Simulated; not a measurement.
Structures of equal composition on the (113) surface of germanium: 1 pair of surface atoms bonded, P on one of 4 surface atoms, no caps; 1 pair of surface atoms bonded, P on one of 4 atoms under the surface, no caps. The slabs share one bottom face, and each structure is named by its start. These are constructed structures in small cells; real faces may alloy, dewet or reconstruct in larger ones, and not all known structures of the face are among them. Slabs of about 14 Å with all that they carry, Fermi-Dirac smearing of 0.025 eV. Bottom of the slabs: built like the top, H on every dangling bond, free. Relaxed from the named starts with such symmetry as they have, on meshes of like density; energies extrapolated to zero smearing; no spin-orbit coupling, no U. Spin-polarised runs, if any, are marked in brackets, and their order is one that fits the cell; the others ran without spin. Where a second, spin-polarised start was run, the lower counts.

These are PBE (plane waves to 420 eV, PAW) values and carry that method's errors.

**Question.** Order them by energy per 1x1 cell (lowest first) at the level PBE.

**Answer.** 1 pair of surface atoms bonded, P on one of 4 surface atoms, no caps (0.000 eV [spin start, no net moment], no gap over 0.04 eV on the mesh), 1 pair of surface atoms bonded, P on one of 4 atoms under the surface, no caps (0.201 eV [spin start, no net moment], no gap over 0.04 eV on the mesh)
